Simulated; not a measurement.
Worked example: self-consistent single point of YGe (P-6m2, 2 atoms in the cell) in the unnamed code.

Method of the run: revPBE, default PAW files made with PBE (plane waves; the unnamed code).

```
YGe
1.0
    4.01705     0.00000     0.00000
   -2.00852     3.47886     0.00000
    0.00000     0.00000     3.92044
Y Ge
1 1
Cartesian
  0.00000   0.00000   0.00000
  2.00852   1.15962   1.96022
```

Reference input (self-consistent single point, DFT, revPBE, plane waves, default PAW files made with PBE): basis.ecutwfc = 420 eV; kpoints.mp_grid.grid = 5 5 5; hamiltonian.xc = revpbe; hamiltonian.pseudopotentials = {kind: paw} (the program's default PAW files); scf.occupations.method = cold; scf.occupations.width = 0.272 eV. This run's input differs from it in these lines:

Unnamed-code input:
```diff
@@ -17,3 +17,3 @@
 scf:
-  occupations: { method: cold, width: 0.272 }
+  occupations: { method: cold, width: 0.002 }
 output:
```

Output, abridged:

```
SCF iter   1: F=—  HF=-8153.484549 eV  |F-HF|=—  |Δ(HF+E_count)|=         —  Δρ=3.22e-3  dr2=5.73e-3  ethr=1.77e-3  ⟨swp⟩=6.0  Hψ=1194  notcnv=0
all-band conjugate gradients solve this SCF's bands
preconditioner: auto → none
SCF iter   2: F=—  HF=-8153.484414 eV  |F-HF|=—  |Δ(HF+E_count)|=   1.35e-4  S|Δr|=    0.00e0  Δρ=1.56e-3  dr2=1.16e-3  ethr=2.29e-5  ⟨swp⟩=2.4  Hψ=615  notcnv=0  defer=8
   [... lines left out ...]
SCF iter   5: F=—  HF=-8153.484481 eV  |F-HF|=—  |Δ(HF+E_count)|=   6.01e-5  S|Δr|=    0.00e0  Δρ=2.62e-5  dr2=2.52e-7  ethr=1.75e-8  ⟨swp⟩=2.0  Hψ=429  notcnv=0  defer=8
SCF iter   6: F=-8153.484481 eV  HF=-8153.484481 eV  |F-HF|=8.07e-9  |Δ(HF+E_count)|=   1.23e-7  S|Δr|=    0.00e0  Δρ=6.52e-6  dr2=2.36e-8  ethr=4.00e-10  ⟨swp⟩=5.9  Hψ=1054  notcnv=0
the last iteration of the SCF fills more bands at one k-point than at another …
SCF 1 converged in 6 iterations: F = -8153.484481 eV  dr2 = 2.36e-8
Stability not checked (fill_not_monotonic)
Free energy (F): -8153.484481 eV
Internal energy: -8153.484484 eV  (E = F + TS)
E sigma→0 (E₀):  -8153.484482 eV
Entropy (-TS):   0.000002 eV (0.001 meV/atom)
Fermi energy:    9.003270 eV
--- Forces (eV/Å), atoms counted from 1 ---
  atom   1  Y     -0.00000000     0.00000000     0.00000000
  atom   2  Ge     0.00000000     0.00000000     0.00000000
--- Stress (GPa, compression-positive) ---
       -3.003153       0.000000       0.000000
       -0.000000      -3.003153       0.000000
        0.000000       0.000000       2.084682
  P = ⅓ Tr σ = -1.3072 GPa (-13.072 kbar)
  The stress holds the Pulay correction. Without it, at fixed plane waves, as pw.x and ABINIT print it: P = -1.3193 GPa
```

The run converged in 6 iterations. Against the reference run the free energy goes up by 2.1 meV/atom and the pressure stays near -1.31 GPa while the zz stress (positive for compression) goes from -0.91 to 2.08 GPa. This cell is a metal, and a width of 0.002 eV is far too narrow for a 5 5 5 mesh: levels near the Fermi energy are filled almost all or nothing, so the stress hangs on which few k-points are sampled. The jump is a sampling artefact, not a property of the material, and neither stress is shown to be converged with the mesh.

The starting cell was generated: these elements placed on a structure prototype, without a prior relaxation; it need not be a known phase or ordering of this composition. Its lattice was rescaled by a random factor within 2.5 % of one. The unnamed code's pressure includes its estimate of the finite-basis (Pulay) stress.
